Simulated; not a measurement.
Consider this model of molten Si$_{14}$B$_{14}$C$_{14}$N$_{28}$. The frame is taken from the liquid, at a set temperature of 3300 K (mean kinetic temperature of the stretch 3429 K), run with the CHGNet potential and a short-range wall. N atoms were pushed apart under 1.9 Å during the dynamics, to hinder bonds among them. The volume is set by the preparation, not predicted. It is a model cell: composition and starting density were chosen by hand, and all elements were melted together. Levels lie close to the Fermi energy in this frame, and no moments were tried. The stretch lasted under a few ps.

```xyz
70
Lattice="9.4851 0.0000 0.0000 0.0000 9.4851 0.0000 0.0000 0.0000 9.4851" Properties=species:S:1:pos:R:3 pbc="T T T"
Si     1.3349     1.2221     1.7964
Si     9.4502     8.6747     8.8220
Si     8.1483     8.4105     6.2472
Si     8.6780     0.7238     3.6986
Si     1.9327     8.0216     2.8238
Si     4.0687     2.7346     5.2954
Si     0.5252     1.7360     7.3920
Si     7.7385     1.0237     0.7653
Si     9.2070     3.7317     2.6523
Si     0.8786     4.0643     8.6315
Si     2.7497     9.3048     5.5915
Si     6.2288     7.9304     0.9110
Si     7.4604     5.6827     0.2865
Si     2.4866     8.9763     8.9989
B      2.7718     0.4284     1.2464
B      4.0491     0.4934     4.1758
B      2.3588     5.8221     5.8328
B      9.3039     5.9067     5.6993
B      5.5968     6.0774     8.3150
B      2.6515     4.3220     2.2943
B      3.9177     2.3530     2.4595
B      2.6024     6.9435     7.9730
B      1.4282     5.8108     1.5566
B      4.5581     5.3890     7.0993
B      8.7896     6.3996     2.3209
B      7.5337     2.6019     4.8039
B      1.2542     4.3323     5.6023
B      5.2279     1.5533     0.0644
C      3.0437     3.6388     6.2825
C      4.1941     8.9362     8.1242
C      3.1539     1.7639     7.5826
C      3.4875     8.0188     7.1863
C      5.4575     9.2050     3.7851
C      6.3327     6.9420     4.4218
C      1.0629     0.5438     6.1747
C      4.9718     7.8122     3.2821
C      8.6231     4.3949     8.9849
C      6.4420     3.2937     4.2638
C      3.1803     4.6861     7.4933
C      6.8685     2.6606     8.5773
C      4.5535     8.2889     2.0326
C      6.8388     0.0851     2.9752
N      7.8490     7.1486     1.5060
N      3.8270     1.7618     3.8273
N      7.0935     9.2603     1.7474
N      2.1798     5.5581     7.7257
N      8.5170     2.2903     3.7665
N      2.9044     5.4039     1.5630
N      4.0010     1.4035     6.5613
N      3.7769     6.4034     6.1263
N      6.8623     7.3413     5.3623
N      1.3887     7.6733     8.3461
N      3.3840     8.7167     1.6456
N      0.2242     3.7805     6.6003
N      5.3083     6.7042     3.8819
N      9.4580     0.1738     5.5499
N      0.4640     5.3175     2.2860
N      1.3669     3.1277     2.1393
N      2.7373     8.7838     4.0582
N      8.8236     6.5833     6.6509
N      5.9270     6.4867     0.1487
N      8.9007     0.7328     8.6405
N      2.1362     1.3920     8.3656
N      3.9024     1.5404     1.1397
N      7.6108     5.3545     8.0607
N      5.7369     3.0614     8.8545
N      1.2578     5.6666     4.9424
N      5.0234     8.6460     8.9991
N      5.7759     3.2999     5.3900
N      0.4609     0.0113     2.4956
```

Calculation: PBE, scalar-relativistic without spin-orbit coupling (plane waves to 420 eV, PAW). Sampling: the zone centre alone; Fermi-Dirac width 0.1 eV; no spin polarisation. One k-point is coarse where levels lie close to the Fermi energy, as here: forces can move by some tenths of an eV/Å on a denser mesh.

**Question.** What static pressure (without the ions' kinetic part) does the frame have on this sampling and cutoff?

**Answer.** 0.33 GPa

**Question.** Which atoms bear the largest forces, and how large is the r.m.s. force component?

**Answer.** N55 (9.03 eV/Å along [-0.62, -0.41, -0.67]), C29 (8.83 eV/Å along [-0.59, 0.72, 0.36]), N57 (8.81 eV/Å along [-0.91, 0.33, 0.26]), B23 (7.52 eV/Å along [0.97, 0.22, -0.06]), B15 (7.48 eV/Å along [0.89, 0.15, -0.42]), Si1 (6.90 eV/Å along [-0.53, 0.81, 0.25]), C39 (6.60 eV/Å along [0.48, -0.55, -0.69]), B16 (6.58 eV/Å along [0.39, -0.92, -0.08]). The r.m.s. component is 2.51 eV/Å.
